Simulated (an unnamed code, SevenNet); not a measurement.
For CoGe (C2/m, No. 12, 8 atoms in the cell; start mp-21237), the machine-learned potential SevenNet-l3i5 (trained on PBE and PBE+U data) gives:

| Item | Value |
|---|---|
| equilibrium volume per atom | 13.43 Å³/atom |
| enthalpy of formation | -0.254 eV/atom |

### Question
What does PBE (unnamed code, plane waves, PAW) give for the same quantities?

### Answer

- equilibrium volume per atom: 13.39 Å³/atom (drops by 0.3 %)
- formation enthalpy: -0.205 eV/atom (moves by +0.049 eV/atom)

Changes are worked out from the printed values.

Unless a cell is named, each level is at its own relaxed cell (SevenNet-l3i5 13.43, PBE 13.39 Å³/atom).

The crystal itself was run without spin with PBE; a magnetic state was not tried in these runs.

Caveats: the relaxation could not lower the start's symmetry, so the cell can be a saddle point above a distorted one (SevenNet-l3i5, PBE). The unnamed code's density-functional and Hartree–Fock values are scalar-relativistic unless marked +SOC, with PAW data made under PBE.

A start named mp-… is a Materials Project structure, which need not be a measured phase.
